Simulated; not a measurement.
```yaml
crystal:
  lattice:
    - [0.00168, 5.57049, 5.57369]
    - [5.57537, 0.00000, 5.57537]
    - [5.57369, 5.57049, 0.00168]
  atoms:
    - { symbol: Mg, position: [0.00000, 0.00048, 0.00000] }
    - { symbol: Mg, position: [0.99983, 0.00017, 0.49983] }
    - { symbol: Zn, position: [0.00007, 0.49900, 0.00007] }
    - { symbol: Zn, position: [0.00046, 0.49954, 0.50046] }
    - { symbol: Mg, position: [0.49983, 0.00017, 0.99983] }
    - { symbol: Zn, position: [0.50007, 0.00086, 0.50007] }
    - { symbol: Zn, position: [0.50046, 0.49954, 0.00046] }
    - { symbol: Mg, position: [0.50000, 0.49951, 0.50000] }
    - { symbol: S, position: [0.12209, 0.13407, 0.12209] }
    - { symbol: S, position: [0.13081, 0.13068, 0.61901] }
    - { symbol: S, position: [0.12774, 0.61645, 0.12774] }
    - { symbol: S, position: [0.11901, 0.61950, 0.63081] }
    - { symbol: S, position: [0.61901, 0.13068, 0.13081] }
    - { symbol: S, position: [0.62209, 0.12176, 0.62209] }
    - { symbol: S, position: [0.63081, 0.61950, 0.11901] }
    - { symbol: S, position: [0.62774, 0.62807, 0.62774] }
```

The mixing enthalpy is taken against the end members in the zinc blende type (which need not be the stable form of MgS), relaxed in the same cell and mesh.

Methods: PBE (plane waves to 420 eV, PAW); HSE06 (plane waves to 420 eV, PAW). Geometries and values that name no level are of the first. No spin–orbit coupling; PBE gaps are too small against experiment. Its k-point mesh 4×4×4, Fermi–Dirac width 0.01 eV. HSE06 ran on meshes of its own (3×3×3); its edges and gaps are taken over the mesh and over extra points off it, mostly where PBE has its edges.

Problem. Give the composition and order of this alloy cell, and its volume, bond lengths, mixing enthalpy and gap.

Solution. A 16-atom cell of (Mg,Zn)S started in the zinc blende structure, site fractions Mg 0.500, Zn 0.500, short-range order -0.17 among the nearest mixed sites of the first mixed sublattice (0 is random, a negative value favours unlike neighbours), space group Ima2 at the end, an ordered arrangement that its symmetry holds.
- volume per atom = 21.63 Å³
- Mg–S bonds (within 1.22 times the sum of covalent radii) = 2.446 Å on average, from 2.431 to 2.472 (16)
- S–Zn bonds (within 1.22 times the sum of covalent radii) = 2.381 Å on average, from 2.349 to 2.400 (16)
- mixing enthalpy per site of the mixed sublattice = 27 meV
- departure of the mean lattice parameter from Vegard's line = under 0.15 %, inside the noise of the relaxations
- PBE gap over the mesh and listed points off it = 2.44 eV
- HSE06 gap (3×3×3 mesh) = 3.60 eV
- gap bowing from this cell (HSE06) = 0.9 eV
